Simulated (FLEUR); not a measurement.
A self-consistent single point of the (001) slab of Zr (cut from a parent of space group no. 194; 2 atoms in the cell) with FLEUR.

Method of the run: FLEUR with PBE, all-electron FLAPW (FLEUR, film geometry), scalar-relativistic valence.

```
Zr
1.0
    3.24615     0.00000     0.00000
   -1.62308     2.81125     0.00000
    0.00000     0.00000    16.58780
Zr
2
Direct
  0.66667   0.33333   0.42200
  0.33333   0.66667   0.57800
```

Reference input (self-consistent single point, DFT, PBE, all-electron FLAPW (FLEUR, film geometry), scalar-relativistic valence): Kmax = 3.8 1/bohr; GmaxXC = 11.4 1/bohr; xcFunctional = pbe; jspins = 1; l_soc = F; mode = hist; fermiSmearingEnergy = 0.00367493 Htr; mesh (inpgen div1-3) = 5 5 1; inpgen gamma flag = false; Gmax = 11.4 1/bohr; numbands = 0; maxIterBroyd = 25. This run's input differs from it in these lines:

```diff
@@ -14,3 +14,3 @@
 &comp jspins=1 /
-&kpt div1=5 div2=5 div3=1 /
+&kpt div1=7 div2=7 div3=1 /
 &end /
```

Output, abridged:

```
 Iteration:     1   Distance:       7.62003781 me/bohr^3
 Iteration:     2   Distance:       7.15472766 me/bohr^3
 Iteration:     3   Distance:       2.10189068 me/bohr^3
 Iteration:     4   Distance:       2.01063103 me/bohr^3
 Iteration:     5   Distance:       0.67161792 me/bohr^3
   [... 51 lines left out ...]
 Iteration:    57   Distance:       0.00006858 me/bohr^3
 Iteration:    58   Distance:       0.00007271 me/bohr^3
 Iteration:    59   Distance:       0.00005896 me/bohr^3
 Iteration:    60   Distance:       0.00003673 me/bohr^3
 Run finished successfully
 Stop message:
   all done

[file out, last iteration]
             iter=     60
[...]
          vacuum :                            -0.0048268473
 9990nmzxy=  100
 9992nmzdiff=  153
          vacuum :                            -0.0407486122
          total density-effective poten   -1.1739742676E+04
          vacuum :                            -0.0304145837
   [... lines left out ...]
          first approx. to ef    (T=0)  :  -0.151660 htr   (energy of the highest occ. eigenvalue)
FERHIS:  Fermi-Energy by histogram:
          bandgap                     :   0.000313 htr
          charge neutrality (T=0)     :   0.204082    (zero if the highest occ. eigenvalue is "entirely" occupied)
     EF_NEWTON:  Adjust Fermi-Energy by Newton-Method.
 Direct bandgap for spin            1 :    1.3648515870619105E-002  Htr
   [... lines left out ...]
          zc=    80.000000     qfix=    1.000000
     t o t a l  e n e r g y
          sum of eigenvalues =             -4301.5115340694
          density-effective potential i   -11739.7426764610
          charge density-ex.-corr.energ     -228.5664837190
 ---->    total energy=                    -7198.3578618436 htr
 ---->    (input%tkb*entropy) TS=              0.0062271687 htr
 ---->    free energy=                     -7198.3640890123 htr
      extrapolation for T->0
 ---->    total electron energy=           -7198.3609754280 htr
 ***** TOTAL FORCES ON ATOMS *****
 TOTAL FORCE FOR ATOM TYPE=  1  X= -3.067   Y=  1.771   Z= -2.445
                       FX_TOT= 0.000000 FY_TOT= 0.000000 FZ_TOT= 0.017827
No new postions, force convergence required= 0.00001; max force distance= 0.00000
---->    distance of charge densities for spin  1                 it=   60:     0.000037 me/bohr**3
[...]
```

The run stopped at its limit of 60 iterations, with the density distance still above the threshold of 0.00001 me/bohr^3. The slab is a metal: the band gaps in the output are spacings between levels on the coarse 7 × 7 × 1 mesh, not a true gap. 

The starting cell has typed, rounded lattice constants, without a prior relaxation at this level. The slab is cut from that crystal, and its faces are unrelaxed. Its lattice was rescaled by up to half a per cent. Values depend on the k-mesh and the basis (sphere radii, cutoffs, local orbitals), which need not be converged.

Cost on one core of a shared machine: roughly 2 min.
